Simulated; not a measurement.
Response to strain in CaO

The reference is CaO in the rock salt structure (space group Fm-3m, No. 225; a = 4.8308 Å). Axes: x, y, z lie along the cube axes.

Strains are applied to the cell and any free atomic positions relax; under biaxial strain the out-of-plane vector relaxes too.

The values are results of DFT with PBE, PAW potentials and a 420 eV plane-wave cutoff, no spin-orbit coupling, not measurements.

Candidates:
(a) biaxial strain +1.67 %, plane normal [111], relaxed out of plane
(b) biaxial strain +1.25 %, plane normal [111], relaxed out of plane
(c) biaxial strain −0.42 %, plane normal [111], relaxed out of plane
(d) biaxial strain +2.50 %, plane normal [111], relaxed out of plane

Order them by out-of-plane strain, highest first.

(c) biaxial strain −0.42 %, plane normal [111], relaxed out of plane (+0.22 %), (b) biaxial strain +1.25 %, plane normal [111], relaxed out of plane (-0.66 %), (a) biaxial strain +1.67 %, plane normal [111], relaxed out of plane (-0.89 %), (d) biaxial strain +2.50 %, plane normal [111], relaxed out of plane (-1.33 %)

Stability against distortions was not tested.
